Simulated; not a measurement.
```xyz
6
Lattice="3.2070 0.0000 0.0000 -1.6035 2.7774 0.0000 0.0000 0.0000 29.2410" Properties=species:S:1:pos:R:3 pbc="T T T"
Ga     0.0000     1.8516     8.7712
N      1.6035     0.9258     8.7261
In     0.0000     0.0000    12.0704
In     1.6035     0.9258    14.9137
In     0.0000     1.8516    17.6781
In     0.0000     0.0000    20.5218
```

The numbers are results of PBE+D3(BJ) (plane waves to 420 eV, PAW), not measurements. Scalar-relativistic, without spin–orbit coupling. Its k-point mesh 15×15×1, Fermi–Dirac width 0.05 eV. A dipole correction is on.

Question: Name the layers and their stacking, and give its binding and band alignment.

Answer: In-slab (1×1) on GaN-ML (1×1), started at antiparallel, no shift (facing atoms over hollows or bridges; GaN-ML a predicted or substrate-bound sheet, here free; layers strained to one cell); heights relaxed from a spacing of 3.1 Å with the lateral registry kept by symmetry, so it needn't be a minimum against sliding, and another start can end elsewhere.
* **step of the vacuum level across the stack (top less bottom)**: -0.10 eV
* **in-plane strain of In-slab against the same thin slab relaxed alone**: -3.1 %
* **interaction energy of the frozen layers**: -27.0 meV/Å²
* **interaction energy without the D3 term at this geometry**: -2.9 meV/Å²
* **work functions of the lower and upper faces**: 3.92 and 3.82 eV
* **electron and hole barriers of GaN-ML, by shifting the isolated sheet's edges rigidly with the potential inside it**: 0.61 and 1.57 eV
* **work function of the free In-slab face**: 3.85 eV
* **electron barrier by the Schottky–Mott rule, from the layers frozen as in the stack**: 0.87 eV
